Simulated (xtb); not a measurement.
xtb 6.7.1, GFN1-xTB: Mo(NtBu)2(Cl)2 (CC(C)(C)[N]=[Mo]([Cl])([Cl])=[N]C(C)(C)C), 31 atoms. The geometry is a generated start, not checked to be a minimum at this level.

```yaml
run_flags: --grad
method: GFN1-xTB
"--acc": 1 (default)
"--etemp (K)": 300 (default)
basis_functions: 106
valence_electrons: 80
```

Charge 0 and multiplicity 1 are set for this test and not shown to be the ground state.

One run each on 1 thread. Values of broydamp tried: 0.02, 0.05, 0.1, 0.2, 0.4 (default), 0.6, 0.8, 1.

**Question.** Which value of broydamp needs the fewest SCC iterations, and what happens away from it?

**Answer.** Fewest SCC iterations, within one of each other: 0.4 (default) with 12, 0.6 with 11, 0.8 with 12. The count rises to 21 at 0.02. All converge to one solution.

```
broydamp       SCC iterations            end
-------------  --------------  -------------
0.02                       21  same solution
0.05                       18  same solution
0.1                        16  same solution
0.2                        13  same solution
0.4 (default)              12  same solution
0.6                        11  same solution
0.8                        12  same solution
1                          14  same solution
```
